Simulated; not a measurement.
Method: PBE (plane waves to 420 eV, PAW).

Electrostatic potential energy of an electron, averaged over planes parallel to the surface, in eV from the highest filled level, for the (111)A surface of zinc-blende BN, B-terminated, 2x2 with 3 H on 4 top atoms (bottom of the slab: 3 H on 4 bottom sites):

```json
[
 {"z (Å)": "4.01", "V (eV)": "3.72"},
 {"z (Å)": "4.30", "V (eV)": "3.72"},
 {"z (Å)": "4.58", "V (eV)": "3.71"},
 {"z (Å)": "4.87", "V (eV)": "3.71"},
 {"z (Å)": "5.16", "V (eV)": "3.71"},
 {"z (Å)": "5.44", "V (eV)": "3.71"},
 {"z (Å)": "5.73", "V (eV)": "3.71"},
 {"z (Å)": "6.02", "V (eV)": "3.70"},
 {"z (Å)": "6.30", "V (eV)": "3.69"},
 {"z (Å)": "6.59", "V (eV)": "3.67"},
 {"z (Å)": "6.88", "V (eV)": "3.63"},
 {"z (Å)": "7.16", "V (eV)": "3.54"},
 {"z (Å)": "7.45", "V (eV)": "3.33"},
 {"z (Å)": "7.73", "V (eV)": "2.87"},
 {"z (Å)": "8.02", "V (eV)": "1.25"},
 {"z (Å)": "8.31", "V (eV)": "0.12"},
 {"z (Å)": "8.59", "V (eV)": "0.19"},
 {"z (Å)": "8.88", "V (eV)": "-5.81"},
 {"z (Å)": "9.17", "V (eV)": "-13.60"},
 {"z (Å)": "9.45", "V (eV)": "-18.29"},
 {"z (Å)": "9.74", "V (eV)": "-15.89"},
 {"z (Å)": "10.03", "V (eV)": "-9.23"},
 {"z (Å)": "10.31", "V (eV)": "-2.48"},
 {"z (Å)": "10.60", "V (eV)": "0.20"},
 {"z (Å)": "10.89", "V (eV)": "-4.13"},
 {"z (Å)": "11.17", "V (eV)": "-11.55"},
 {"z (Å)": "11.46", "V (eV)": "-17.04"},
 {"z (Å)": "11.74", "V (eV)": "-16.62"},
 {"z (Å)": "12.03", "V (eV)": "-11.11"},
 {"z (Å)": "12.32", "V (eV)": "-4.46"},
 {"z (Å)": "12.60", "V (eV)": "0.03"},
 {"z (Å)": "12.89", "V (eV)": "-2.14"},
 {"z (Å)": "13.18", "V (eV)": "-9.34"},
 {"z (Å)": "13.46", "V (eV)": "-15.81"},
 {"z (Å)": "13.75", "V (eV)": "-17.50"},
 {"z (Å)": "14.04", "V (eV)": "-13.03"},
 {"z (Å)": "14.32", "V (eV)": "-6.57"},
 {"z (Å)": "14.61", "V (eV)": "-0.76"},
 {"z (Å)": "14.90", "V (eV)": "-0.66"},
 {"z (Å)": "15.18", "V (eV)": "-7.01"},
 {"z (Å)": "15.47", "V (eV)": "-14.10"},
 {"z (Å)": "15.76", "V (eV)": "-17.71"},
 {"z (Å)": "16.04", "V (eV)": "-14.81"},
 {"z (Å)": "16.33", "V (eV)": "-8.62"},
 {"z (Å)": "16.61", "V (eV)": "-2.11"},
 {"z (Å)": "16.90", "V (eV)": "0.19"},
 {"z (Å)": "17.19", "V (eV)": "-4.56"},
 {"z (Å)": "17.47", "V (eV)": "-12.54"},
 {"z (Å)": "17.76", "V (eV)": "-17.28"},
 {"z (Å)": "18.05", "V (eV)": "-15.33"},
 {"z (Å)": "18.33", "V (eV)": "-8.57"},
 {"z (Å)": "18.62", "V (eV)": "-1.83"},
 {"z (Å)": "18.91", "V (eV)": "3.03"},
 {"z (Å)": "19.19", "V (eV)": "3.44"},
 {"z (Å)": "19.48", "V (eV)": "3.61"},
 {"z (Å)": "19.77", "V (eV)": "5.87"},
 {"z (Å)": "20.05", "V (eV)": "6.81"},
 {"z (Å)": "20.34", "V (eV)": "7.17"},
 {"z (Å)": "20.62", "V (eV)": "7.31"},
 {"z (Å)": "20.91", "V (eV)": "7.37"},
 {"z (Å)": "21.20", "V (eV)": "7.39"},
 {"z (Å)": "21.48", "V (eV)": "7.40"},
 {"z (Å)": "21.77", "V (eV)": "7.41"},
 {"z (Å)": "22.06", "V (eV)": "7.41"},
 {"z (Å)": "22.34", "V (eV)": "7.41"},
 {"z (Å)": "22.63", "V (eV)": "7.41"},
 {"z (Å)": "22.92", "V (eV)": "7.41"},
 {"z (Å)": "23.20", "V (eV)": "7.41"},
 {"z (Å)": "23.49", "V (eV)": "7.41"},
 {"z (Å)": "23.78", "V (eV)": "7.41"}
]
```

Slab: 46 atoms, 11.2 Å thick at the start with caps and adatoms (thin: gaps and levels are the slab's own); k 5x5x1, smearing 0.025 eV, dipole-corrected; 8 atoms held, the rest relaxed; start symmetry kept, larger cells not searched; no spin, no spin-orbit, no U.

Task: The surface cell has an area of 22.76 Å². What dipole along the normal does the step between the two vacuum levels imply?

Result: the top vacuum level lies 3.70 eV above the bottom one; p = −ε₀ A ΔV (ε₀ = 0.005526 e/(V·Å)) gives -0.46 e·Å a cell.
